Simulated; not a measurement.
Base system: Pt in the fcc (Cu type) structure (space group Fm-3m, No. 225).

```
Pt
1.0
    0.00000     1.97014     1.97014
    1.97014     0.00000     1.97014
    1.97014     1.97014     0.00000
Pt
1
Cartesian
  0.00000   0.00000   0.00000
```

Cartesian axes are those of the cell as printed.

Calculations: r2SCAN (PAW, spin-orbit coupling left out).

Strains are applied to the cell and any free atomic positions relax; under biaxial strain the out-of-plane vector relaxes too; under stress the whole cell relaxes.

One change was made to it. Results:

```json
[
 {"quantity": "energy relative to the base (free energy F)", "base": "0 meV/atom", "after": "+0.1 meV/atom"},
 {"quantity": "shortest interatomic distance", "base": "5.265 bohr", "after": "5.265 bohr"}
]
```

Task: Name the change that was made.
(A) uniaxial stress, 3 GPa compression along z
(B) biaxial strain +2.49 %, plane normal [110], relaxed out of plane
(C) uniaxial strain ε_xx = +0.29 %

Result: C, uniaxial strain ε_xx = +0.29 %. For comparison, the energy relative to the base in the other runs: biaxial strain +2.49 %, plane normal [110], relaxed out of plane gives +19 meV/atom; uniaxial stress, 3 GPa compression along z gives +4.9 meV/atom.

A biaxial case was relaxed in a doubled cell and then solved in the primitive one. Without a gap, meshes like the base's 20×20×20 leave anisotropic stresses uncertain by several tenths of a GPa, and small strain energies with them. Beyond what the load breaks, stability against distortions was not tested. The final runs are not spin-polarised. Pt lies near a magnetic instability that expansion can trigger; it was not tested.
